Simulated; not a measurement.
Bond-angle distributions (per cent of the angles at each element, bins of 10°) of a relaxed model of amorphous Al28O45In2 at 3.31 g/cm³. These are PBE, scalar-relativistic without spin-orbit coupling (plane waves to 420 eV, PAW) values and carry that method's errors.

A CHGNet melt-quench gave the starting glass, which DFT then relaxed. O atoms were pushed apart under 1.9 Å during the dynamics, to hinder bonds among them. The hot cell started wider than the set density and was brought back towards it in steps. It is the lowest in DFT energy of 2 quenches. It is a model cell: composition and starting density were chosen by hand, and all elements were melted together. No dispersion term was used. Its density started from a set value of 3.40 and ended at 3.31 g/cm³. Cooling (nominally 280 K/ps over its main leg) ran many orders faster than in experiment, which tends to leave more defects and strain. A cell of this size samples the disorder only roughly. The volume was free in the relaxation, at fixed shape. Stress components on the final sampling reach 2.5 GPa.

Neighbours within Al-Al 2.66 Å, Al-O 2.28 Å, Al-In 2.89 Å, O-O 1.58 Å, O-In 2.50 Å, In-In 3.12 Å count as bonded. Two cations that share two anions don't count as bonded, nor two that share one unless they lie closer than Al-Al 2.59 Å, Al-In 2.81 Å, In-In 3.04 Å.

| angle (°) | at Al | at O |
|---|---|---|
| 50-60 | 0 | 0 |
| 60-70 | 0 | 0 |
| 70-80 | 3 | 0 |
| 80-90 | 19 | 6 |
| 90-100 | 21 | 16 |
| 100-110 | 23 | 6 |
| 110-120 | 15 | 29 |
| 120-130 | 8 | 23 |
| 130-140 | 3 | 13 |
| 140-150 | 0 | 4 |
| 150-160 | 1 | 2 |
| 160-170 | 4 | 0 |
| 170-180 | 4 | 1 |

They go with these counts of neighbours within the cut-offs, cation contacts included: Al mean 4.5, most often 4; O mean 3.0, most often 3.
